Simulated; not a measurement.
Starting geometry of a relaxation of a model of amorphous silicon carbide (Si$_{24}$C$_{40}$), as a machine-learned potential (CHGNet) and a short ab initio anneal left it, thermal displacements included (the thermostat lags, so the frame can be far hotter than the set 300 K). It is a model cell: composition and starting density were chosen by hand, and all elements were melted together.

```xyz
64
Lattice="8.5792 0.0000 0.0000 0.0000 8.5792 0.0000 0.0000 0.0000 8.5792" Properties=species:S:1:pos:R:3 pbc="T T T"
Si     6.8450     1.2405     1.2270
Si     2.9545     6.8287     2.8459
Si     5.8148     7.7659     2.9552
Si     8.5248     5.1978     7.4349
Si     5.0322     1.3021     4.2846
Si     7.0183     4.4544     0.6871
Si     0.9770     2.7300     5.3036
Si     4.5063     7.5905     5.6619
Si     7.7266     7.9985     6.3644
Si     3.7872     1.7968     6.3517
Si     3.1959     3.7251     3.6371
Si     8.0514     8.5688     3.1595
Si     0.5800     5.7019     2.8976
Si     2.0526     0.8680     3.1212
Si     2.3413     0.0697     0.4136
Si     3.3692     5.9995     7.7142
Si     1.4767     4.4466     1.0808
Si     4.9935     4.5946     5.4137
Si     0.6052     1.7669     8.2498
Si     6.9583     2.6506     6.6880
Si     4.3118     3.7862     8.0093
Si     7.6246     7.4664     0.7380
Si     4.6654     5.1023     2.2649
Si     7.7277     2.9707     3.2998
C      0.4853     7.2525     2.1551
C      5.8442     2.9080     3.1040
C      2.5428     5.3014     5.7849
C      2.8562     7.9907     4.4686
C      4.1755     1.6454     1.7421
C      1.3328     1.2439     6.4203
C      0.1521     5.9467     4.7900
C      1.4900     6.2729     5.5103
C      7.3937     0.8729     8.1078
C      5.3006     3.1934     6.5800
C      2.9753     2.6203     8.0887
C      1.4116     5.8004     8.3789
C      7.8749     3.5821     7.9016
C      6.4900     5.6092     5.2501
C      8.3055     4.3952     1.9452
C      7.9269     7.4039     4.5723
C      7.3095     6.7875     7.5551
C      7.9243     3.5314     5.1308
C      5.0735     6.8909     0.2717
C      6.3867     6.1869     8.5532
C      1.7694     7.8265     1.9631
C      4.9192     8.3897     8.4537
C      4.9830     4.0360     3.5597
C      1.7202     7.6376     5.2492
C      6.4107     6.7956     4.4109
C      4.6883     6.8861     1.8329
C      5.0908     0.2132     7.0587
C      4.0426     0.5808     0.6427
C      0.5347     1.7090     3.6014
C      5.3535     3.8142     0.9164
C      0.9663     8.5095     6.1296
C      7.8800     5.0910     5.5770
C      2.2666     3.9634     5.4692
C      2.4536     5.1282     2.6867
C      1.8301     7.1659     8.1968
C      6.5204     0.7429     6.8470
C      3.8263     5.8310     5.9616
C      1.9044     2.9222     0.1917
C      3.2802     2.0539     2.7554
C      5.5811     2.5206     1.6897
```

Method: PBE, scalar-relativistic without spin-orbit coupling (plane waves to 420 eV, PAW). Sampling: one k-point at (1/4, 1/4, 1/4); Fermi-Dirac width 0.05 eV; no spin polarisation. The cell may change its volume and shape.

Neighbours within Si-Si 2.66 Å, Si-C 2.26 Å, C-C 1.83 Å count as bonded.

Q: What does the relaxation do?

A: The energy falls by 243 meV/atom in 20 steps, and the largest force component goes from 5.45 to 0.010 eV/Å. The calculation finished and met its thresholds. The volume changes by +6.5 %, to 672.2 Å³ (the energy change holds a step of up to some meV/atom where a fresh plane-wave basis is taken at the new cell). Stress components of up to 0.0 GPa stay. Mean coordination at one set of cut-offs (metal atoms count anions alone where O, N, F or Cl are present): Si 4.54 to 4.33, C 3.62 to 3.65. A later run seeded with moments lost them.

Q: Which 12 atoms move most, and how (Å, apart from the cell's own change and a common shift)?

A: 
```
atom     dx     dy     dz
----  -----  -----  -----
Si1   -0.63  -0.27  -0.22
C59    0.43  -0.54   0.17
C49   -0.05  -0.04   0.68
Si3    0.00   0.55  -0.19
Si16   0.54   0.03   0.10
Si5   -0.39   0.14  -0.32
Si19  -0.26   0.30  -0.27
Si22   0.37   0.21  -0.11
Si12  -0.10  -0.15   0.40
C33    0.22  -0.03   0.37
C44    0.22   0.25   0.27
C57    0.05  -0.07  -0.40
```
